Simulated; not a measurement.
Point defects in ZnSnP2

Take an 8-atom supercell of ZnSnP$_{2}$ in the chalcopyrite structure (space group I-42d, No. 122; a = 5.702 Å, c = 11.436 Å) at its relaxed geometry as the base.

One neutral defect a cell, atoms relaxed at fixed cell.

Computed with plane-wave PAW DFT at the PBE level (unnamed code 420 eV), scalar-relativistic without spin-orbit coupling.

```json
[
 {"variant": "perfect supercell", "largest displacement of a host atom from its site in the perfect cell": "–", "pressure": "0.0 GPa"},
 {"variant": "Sn on a Zn site (antisite)", "largest displacement of a host atom from its site in the perfect cell": "0.60 Å", "pressure": "4.9 GPa"},
 {"variant": "Zn vacancy", "largest displacement of a host atom from its site in the perfect cell": "0.09 Å", "pressure": "-3.2 GPa"},
 {"variant": "H interstitial (started 2.40 Å from the nearest host atom)", "largest displacement of a host atom from its site in the perfect cell": "0.28 Å", "pressure": "2.2 GPa"},
 {"variant": "Sn vacancy", "largest displacement of a host atom from its site in the perfect cell": "___", "pressure": "___"},
 {"variant": "Pt on a Sn site, symmetric start", "largest displacement of a host atom from its site in the perfect cell": "0.20 Å", "pressure": "-4.4 GPa"}
]
```

What belongs in the blanks?


- Sn vacancy, largest displacement of a host atom from its site in the perfect cell: 1.20 Å
- Sn vacancy, pressure: 1.3 GPa

In so small a cell the defect repeats every few ångströms: this is an ordered compound, not a dilute defect. The mesh was chosen for an insulator and is coarse for the gapless case. Defects with a symmetric start kept the site's symmetry and may sit on a saddle; the others started slightly shaken. Starting moments died away, wholly or in part, for Sn on a Zn site (antisite), Zn vacancy, H interstitial (started 2.40 Å from the nearest host atom) and Sn vacancy and more; another magnetic solution may exist.
